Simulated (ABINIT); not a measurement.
# ABINIT run on BaP4Pd2 (I4/mmm, 7 atoms in the cell): self-consistent single point

Method of the run: LDA (PW92), PAW (JTH v2.0 LDA PAW) (plane waves; ABINIT 10.0.3).

The input file:

```
# Ba(P2Pd)2, JTH v2.0 LDA PAW
pp_dirpath "./"
pseudos "Ba.LDA_PW-JTH.xml, P.LDA_PW-JTH.xml, Pd.LDA_PW-JTH.xml"
acell 3*1.0 Angstrom
rprim
        -3.4219100000    3.4219100000    2.9868950000
         3.4219100000   -3.4219100000    2.9868950000
         3.4219100000    3.4219100000   -2.9868950000
natom 7
ntypat 3
znucl 56 15 46
typat 1 2 2 2 2 3 3
xred
         0.0000000000    0.0000000000    0.0000000000
         0.2738100000    0.5000000000    0.7738100000
         0.7261900000    0.5000000000    0.2261900000
         0.5000000000    0.7261900000    0.2261900000
         0.5000000000    0.2738100000    0.7738100000
         0.7500000000    0.2500000000    0.5000000000
         0.2500000000    0.7500000000    0.5000000000
ecut 24
pawecutdg 48
pawxcdev 0
occopt 3
tsmear 0.136 eV
nband 42
kptopt 1
ngkpt 6 6 6
nshiftk 1
shiftk 0 0 0
nstep 100
tolvrs 1.0e-11
prtwf 0
prtden 0
enunit 2
```

The program printed (abridged):

```
 Symmetries : space group I4/m m m (#139); Bravais tI (body-center tetrag.)

 -outvars: echo values of preprocessed input variables --------
            acell      1.8897261329E+00  1.8897261329E+00  1.8897261329E+00 Bohr
             ecut      2.40000000E+01 Hartree
           enunit           2
              ixc       -1012
         kptrlatt        6    0    0      0    6    0      0    0    6
          kptrlen      6.44797486E+01
            natom           7
            nband          42
            ngfft          48      48      48
          ngfftdg          72      72      72
             nkpt          30
            nstep         100
             nsym          16
           ntypat           3
           occopt           3
        pawecutdg      4.80000000E+01 Hartree
         pawxcdev           0
            rprim     -3.4219100000E+00  3.4219100000E+00  2.9868950000E+00
                       3.4219100000E+00 -3.4219100000E+00  2.9868950000E+00
                       3.4219100000E+00  3.4219100000E+00 -2.9868950000E+00
          spgroup         139
           tolvrs      1.00000000E-11
           tsmear      4.99790825E-03 Hartree
            typat      1  2  2  2  2  3  3
           useylm           1
             xred      0.0000000000E+00  0.0000000000E+00  0.0000000000E+00
                       2.7381000000E-01  5.0000000000E-01  7.7381000000E-01
                       7.2619000000E-01  5.0000000000E-01  2.2619000000E-01
                       5.0000000000E-01  7.2619000000E-01  2.2619000000E-01
                       5.0000000000E-01  2.7381000000E-01  7.7381000000E-01
                       7.5000000000E-01  2.5000000000E-01  5.0000000000E-01
                       2.5000000000E-01  7.5000000000E-01  5.0000000000E-01
            znucl       56.00000   15.00000   46.00000

== DATASET  1 ==================================================================

 Real(R)+Recip(G) space primitive vectors, cartesian coordinates (Bohr,Bohr^-1):
 R(1)= -6.4664728  6.4664728  5.6444135  G(1)=  0.0000000  0.0773219  0.0885832
 R(2)=  6.4664728 -6.4664728  5.6444135  G(2)=  0.0773219  0.0000000  0.0885832
 R(3)=  6.4664728  6.4664728 -5.6444135  G(3)=  0.0773219  0.0773219  0.0000000
 Unit cell volume ucvol=  9.4409070E+02 bohr^3
 Angles (23,13,12)=  1.06013451E+02  1.06013451E+02  1.16632997E+02 degrees

 Coarse grid specifications (used for wave-functions):

 getcut: wavevector=  0.0000  0.0000  0.0000  ngfft=  48  48  48
         ecut(hartree)=     24.000   => boxcut(ratio)=   2.02608

 Fine grid specifications (used for densities):

 getcut: wavevector=  0.0000  0.0000  0.0000  ngfft=  72  72  72
         ecut(hartree)=     48.000   => boxcut(ratio)=   2.14822

   1.00103825E+04                                ecore*ucvol(ha*bohr**3)

_setup2: Arith. and geom. avg. npw (full set) are    5303.495    5303.484

--- !BeginCycle
solver: {iscf: 17, nstep: 100, nline: 4, wfoptalg: 10, }
tolerances: {tolvrs: 1.00E-11, }
...

     iter   Etot(hartree)      deltaE(h)  residm     nres2
 ETOT  1  -294.82022005106    -2.948E+02 7.212E+01 2.180E+02
 ETOT  2  -311.52621185135    -1.671E+01 3.502E-02 1.442E+02
 ETOT  3  -311.19068701912     3.355E-01 5.214E-02 3.195E+01
 ETOT  4  -311.20518865046    -1.450E-02 1.082E-02 1.897E+01
 ETOT  5  -311.16768003314     3.751E-02 6.141E-03 4.750E+00
 ETOT  6  -311.15711971527     1.056E-02 6.372E-03 1.607E-01
   [... 22 lines left out ...]
 ETOT 29  -311.15788051702    -5.855E-12 4.739E-05 1.629E-09
 ETOT 30  -311.15788051702    -4.547E-13 4.869E-05 3.082E-11
 ETOT 31  -311.15788051702    -3.979E-13 3.251E-05 2.228E-11
 ETOT 32  -311.15788051702     6.253E-12 3.300E-05 2.516E-11
 ETOT 33  -311.15788051702    -9.152E-12 2.584E-05 1.621E-12

 At SCF step   33       nres2   =  1.62E-12 < tolvrs=  1.00E-11 =>converged.

 Cartesian components of stress tensor (hartree/bohr^3)
  sigma(1 1)=  1.38181488E-04  sigma(3 2)=  0.00000000E+00
  sigma(2 2)=  1.38181488E-04  sigma(3 1)=  0.00000000E+00
  sigma(3 3)=  1.86029024E-04  sigma(2 1)=  0.00000000E+00

 ----iterations are completed or convergence reached----

 reduced coordinates (array xred) for    7 atoms
       0.000000000000      0.000000000000      0.000000000000
       0.273810000000      0.500000000000      0.773810000000
       0.726190000000      0.500000000000      0.226190000000
       0.500000000000      0.726190000000      0.226190000000
       0.500000000000      0.273810000000      0.773810000000
       0.750000000000      0.250000000000      0.500000000000
       0.250000000000      0.750000000000      0.500000000000
 cartesian forces (eV/Angstrom) at end:
    1      0.00000000000000     0.00000000000000     0.00000000000000
    2      0.00000000000000    -0.44389058561859     0.00000000000000
    3      0.00000000000000     0.44389058561859     0.00000000000000
    4      0.44389058561859     0.00000000000000    -0.00000000000000
    5     -0.44389058561859    -0.00000000000000     0.00000000000000
    6      0.00000000000000     0.00000000000000     0.00000000000000
    7      0.00000000000000     0.00000000000000     0.00000000000000
 frms,max,avg= 1.9372973E-01 4.4389059E-01   0.000E+00  0.000E+00  0.000E+00 e/A
 length scales=  1.889726132886  1.889726132886  1.889726132886 bohr
              =  1.000000000000  1.000000000000  1.000000000000 angstroms
 Fermi (or HOMO) energy (hartree) =   0.28295   Average Vxc (hartree)=  -0.39188
 Eigenvalues (hartree) for nkpt=  30  k points:
 kpt#   1, nband= 42, wtk=  0.00463, kpt=  0.0000  0.0000  0.0000 (reduced coord)
  -2.83724   -2.83701   -1.58252   -1.58135   -1.58135   -1.58101   -1.58101   -1.57900
  -0.74346   -0.25470   -0.20565   -0.20013   -0.20013   -0.12505   -0.12505   -0.01932
   0.00226    0.04533    0.09889    0.10868    0.10868    0.12865    0.13478    0.13478
   0.14981    0.16846    0.17389    0.19554    0.19617    0.19617    0.20040    0.20040
   0.22907    0.26296    0.34853    0.38986    0.39378    0.39378    0.41307    0.41710
   0.43945    0.45507
      occupation numbers for kpt#   1
   2.00000    2.00000    2.00000    2.00000    2.00000    2.00000    2.00000    2.00000
   2.00000    2.00000    2.00000    2.00000    2.00000    2.00000    2.00000    2.00000
   2.00000    2.00000    2.00000    2.00000    2.00000    2.00000    2.00000    2.00000
   2.00000    2.00000    2.00000    2.00000    2.00000    2.00000    2.00000    2.00000
   1.99996    1.96403    0.00000    0.00000    0.00000    0.00000    0.00000    0.00000
   0.00000    0.00000
 prteigrs : prtvol=0 or 1, do not print more k-points.

 Fermi (or HOMO) energy (eV) =   7.69949   Average Vxc (eV)= -10.66353
 Eigenvalues (   eV  ) for nkpt=  30  k points:
 kpt#   1, nband= 42, wtk=  0.00463, kpt=  0.0000  0.0000  0.0000 (reduced coord)
 -77.20517  -77.19903  -43.06246  -43.03072  -43.03072  -43.02144  -43.02144  -42.96683
 -20.23055   -6.93078   -5.59589   -5.44578   -5.44578   -3.40268   -3.40268   -0.52573
   0.06145    1.23354    2.69086    2.95743    2.95743    3.50075    3.66757    3.66757
   4.07648    4.58401    4.73180    5.32105    5.33816    5.33816    5.45314    5.45314
   6.23341    7.15549    9.48393   10.60860   10.71518   10.71518   11.24029   11.34984
  11.95799   12.38309
 prteigrs : prtvol=0 or 1, do not print more k-points.

--- !EnergyTerms
comment             : Components of total free energy in Hartree
kinetic             :  4.55335125617744E+01
hartree             :  7.58768482195367E+01
xc                  : -2.72039657396019E+01
Ewald energy        : -1.96336710134559E+02
psp_core            :  1.06031999592442E+01
local_psp           : -2.08050255577660E+02
spherical_terms     : -1.15760628087253E+01
internal            : -3.11153433519991E+02
'-kT*entropy'       : -4.44826930661307E-03
total_energy        : -3.11157881789298E+02
total_energy_eV     : -8.46703656243309E+03
...

-Cartesian components of stress tensor (GPa)         [Pressure= -4.5347E+00 GPa]
- sigma(1 1)=  4.06543906E+00  sigma(3 2)=  0.00000000E+00
- sigma(2 2)=  4.06543906E+00  sigma(3 1)=  0.00000000E+00
- sigma(3 3)=  5.47316192E+00  sigma(2 1)=  0.00000000E+00

 Calculation completed.
```

The run converged in 33 iterations.

The starting cell comes from a database of computed structures (which also holds hypothetical and non-ambient phases and stackings), without a prior relaxation at this level. Spin polarisation is off. With a pressure of about -5 GPa the cell is away from its equilibrium volume at this level.
